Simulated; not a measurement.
**Defect calculation: Ti on the Mo site (Ti_Mo) in bcc Mo**

Level of theory: PBE, PAW (plane waves to 420 eV). Details: 54-site cell; 4×4×4 shifted k-points; start: the Mo site; no Hubbard U; not converged in cell size; the relaxation kept the symmetry of the starting site.

Neighbours after relaxation, in Å: of the Ti atom: Mo 2.75, Mo 2.75, Mo 2.75, Mo 2.75, Mo 2.75, Mo 2.75, Mo 2.75, Mo 2.75 (the shell may go on).

Formation energies E_f are those of the neutral cell. Chemical conditions: host crystal and elements as references (Δμ(Mo) = 0.00 eV, Δμ(Ti) = 0.00 eV; Ti taken from its element, since no compound that bounds it was computed at this level; only phases computed here count, gases as isolated molecules at 0 K). Reference phases: Mo: bcc Mo, Ti: hcp Ti.

| charge | moment (μB) | point group | largest move off a lattice site (Å) | E_f, host crystal and elements as references (eV) |
|---|---|---|---|---|
| 0 | not spin-polarised | Oh | 0.01 | -0.72 |

Point groups are those of the whole cell at tolerances of 0.03 and 0.1 Å ("near" where only the looser one holds); none is given for unsettled states.

All states together cost about 4 core-minutes (a rough figure).
